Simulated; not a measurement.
# ZnF2: stress against strain

ZnF2 (rutile, P4_2/mnm, 12.197 Å³/atom at rest, c along z) under an equal strain ε in the (001) plane with the normal axis free, as in a coherent film. PBE in a plane-wave DFT program (PAW, default set), 420 eV, 7×7×10 Γ-centred mesh, Fermi-Dirac smearing 0.05 eV; ions are relaxed within the symmetry of each cell. Stress is positive for a compressed cell.

Here s stands for strain and y for stress xx.

```
strain (%)  stress xx (GPa)
----------  ---------------
-3.00                     ?
-1.20                  1.46
-0.60                  0.72
0.00                   0.00
0.60                  -0.68
1.20                  -1.32
```

Q: Using a straight line, estimate the missing y at s = -3.00 from the other rows, showing the fit.

A: Means: s 0, y 0.036. About the means, the sum of products is -4.1760 and the sum of squares of s is 3.6000; the slope is their ratio. Least squares gives y = 0.036 - 1.1600·s. Residuals (row less fit): 0.032, -0.012, -0.036, -0.020, 0.036; standard error 0.037 (degrees of freedom: 3). The slope gives the biaxial elastic modulus of this plane = 116 ± 2.0 GPa. At the withheld row, y = 0.036 - 1.1600 × (-3.0) = 3.516 GPa. The calculation gives 3.83 GPa, 0.314 GPa above the prediction (6.1 % of the range of y in the table). The row lies outside the fitted rows, so this is an extrapolation. From the scatter of the fitted rows alone, a prediction at this place has a standard error of 0.072 GPa, so the miss is 4.4 times that.

One order more, fitted to all 11 runs of the series, follows each within 0.02, so the miss is the next term of a smooth law. Rows are the converged runs of the series near zero and its far end; series whose fitted rows scatter by over a few per cent of the range, as at a crossing or softening among them, aren't shown in this form. Most that stay on the fit to the last digits aren't either.
